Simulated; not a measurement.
Given:

End structure of the (112) surface of germanium, 1 pair of surface atoms bonded, Cl on both atoms of one pair (paired Ge at depth 0.0 Å), H elsewhere (bottom of the slab: built like the top, H on every dangling bond, free):

```yaml
crystal:
  lattice:
    - [8.14587, 0.00000, 0.00000]
    - [0.00000, 9.97661, 0.00000]
    - [0.00000, 0.00000, 30.50000]
  atoms:
    - { symbol: Ge, position: [0.09427, 0.00818, 0.32344] }
    - { symbol: Ge, position: [0.40618, 0.00819, 0.32362] }
    - { symbol: Ge, position: [0.00972, 0.24685, 0.32045] }
    - { symbol: Ge, position: [0.49044, 0.24694, 0.32076] }
    - { symbol: Ge, position: [0.24955, 0.34271, 0.35867] }
    - { symbol: Ge, position: [0.75051, 0.32402, 0.35635] }
    - { symbol: Ge, position: [0.24989, 0.58789, 0.35952] }
    - { symbol: Ge, position: [0.75008, 0.57579, 0.35806] }
    - { symbol: Ge, position: [0.50229, 0.66683, 0.39592] }
    - { symbol: Ge, position: [0.99766, 0.66695, 0.39592] }
    - { symbol: Ge, position: [0.49524, 0.91661, 0.39569] }
    - { symbol: Ge, position: [0.00444, 0.91668, 0.39541] }
    - { symbol: Ge, position: [0.75027, 0.00108, 0.43283] }
    - { symbol: Ge, position: [0.24938, 0.99876, 0.43595] }
    - { symbol: Ge, position: [0.74964, 0.25005, 0.43401] }
    - { symbol: Ge, position: [0.25031, 0.25011, 0.43435] }
    - { symbol: Ge, position: [0.00000, 0.33333, 0.47270] }
    - { symbol: Ge, position: [0.50000, 0.33333, 0.47270] }
    - { symbol: Ge, position: [0.00000, 0.58333, 0.47270] }
    - { symbol: Ge, position: [0.50000, 0.58333, 0.47270] }
    - { symbol: Ge, position: [0.25000, 0.66667, 0.51125] }
    - { symbol: Ge, position: [0.75000, 0.66667, 0.51125] }
    - { symbol: Ge, position: [0.25000, 0.91667, 0.51125] }
    - { symbol: Ge, position: [0.75000, 0.91667, 0.51125] }
    - { symbol: Ge, position: [0.49965, 0.99947, 0.54958] }
    - { symbol: Ge, position: [0.00040, 0.99967, 0.54999] }
    - { symbol: Ge, position: [0.50072, 0.25055, 0.54830] }
    - { symbol: Ge, position: [0.99966, 0.24860, 0.55081] }
    - { symbol: Ge, position: [0.74724, 0.33514, 0.58802] }
    - { symbol: Ge, position: [0.25314, 0.33523, 0.58768] }
    - { symbol: Ge, position: [0.75199, 0.58438, 0.58818] }
    - { symbol: Ge, position: [0.24808, 0.58453, 0.58817] }
    - { symbol: Ge, position: [0.99991, 0.67281, 0.62621] }
    - { symbol: Ge, position: [0.50012, 0.66240, 0.62492] }
    - { symbol: Ge, position: [0.99936, 0.92377, 0.62740] }
    - { symbol: Ge, position: [0.50066, 0.90795, 0.62531] }
    - { symbol: Ge, position: [0.25742, 0.99933, 0.66375] }
    - { symbol: Ge, position: [0.74250, 0.99939, 0.66419] }
    - { symbol: Ge, position: [0.34111, 0.23884, 0.65954] }
    - { symbol: Ge, position: [0.65851, 0.23882, 0.65978] }
    - { symbol: H, position: [0.03154, 0.92527, 0.28366] }
    - { symbol: H, position: [0.46954, 0.92539, 0.28388] }
    - { symbol: H, position: [0.00983, 0.29630, 0.27199] }
    - { symbol: H, position: [0.49029, 0.29634, 0.27228] }
    - { symbol: H, position: [0.25010, 0.63690, 0.31100] }
    - { symbol: H, position: [0.74986, 0.63056, 0.31014] }
    - { symbol: H, position: [0.00017, 0.61944, 0.67407] }
    - { symbol: H, position: [0.49987, 0.61463, 0.67338] }
    - { symbol: H, position: [0.25896, 0.95085, 0.71218] }
    - { symbol: H, position: [0.74100, 0.95090, 0.71260] }
    - { symbol: Cl, position: [0.25320, 0.35644, 0.71582] }
    - { symbol: Cl, position: [0.74506, 0.35667, 0.71614] }
```

Set-up: 52 atoms, 14.0 Å thick at the start with caps and adatoms; mesh 4x3x1; 0.025 eV smearing; dipole correction on; 8 atoms held, the rest relaxed; no symmetry held; no spin, no spin-orbit, no U. It is one candidate, not shown to be the stable structure of the face.

**Question.** Give the gap of the slab on its k-mesh at the level PBE.

**Answer.** 0.77 eV

**Question.** Give the highest filled level below the top vacuum level at the level PBE.

**Answer.** 5.35 eV
